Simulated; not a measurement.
## Stackings of Co-slab on GaN-ML

Shifts are of the upper layer in fractions of its own cell; each row is held in its registry by symmetry or ends near it. The spacing is the height from the sheet's highest atom to the lowest Co atom, so a single atom standing out of its plane shortens it. The vacuum step is the top level less the bottom one. Sheets (the planes next to the gap being Ga/N below and Co above; GaN-ML a predicted or substrate-bound sheet, here free; layers strained to one cell and twisted by 40.9° in the unshifted row, by 19.1° in the shifted ones; started ferromagnetic). The GaN sheet buckles: in the row shifted by (2/3,1/3) three of its four Ga atoms end nearer to the Co than the fourth, in the other rows farther from it.

All values below come from PBE+D3(BJ) (plane waves to 420 eV, PAW). No spin–orbit coupling. A dipole correction is on.

| registry and contact | space group | spacing (Å) | energy over the lowest (meV/Å²) | vacuum step (eV) |
|---|---|---|---|---|
| parallel, no shift, started at 2.1 Å | P3 | 2.15 | 0.0 | +0.72 |
| parallel, shifted by (1/3,2/3), started at 2.1 Å | P3 | 2.12 | 0.2 | +0.72 |
| parallel, shifted by (2/3,1/3), started at 2.1 Å | P3 | (withheld) | 0.2 | +0.47 |

**Question.** Complete the blanks.

**Answer.** 
- parallel, shifted by (2/3,1/3), started at 2.1 Å, spacing (Å): 1.77
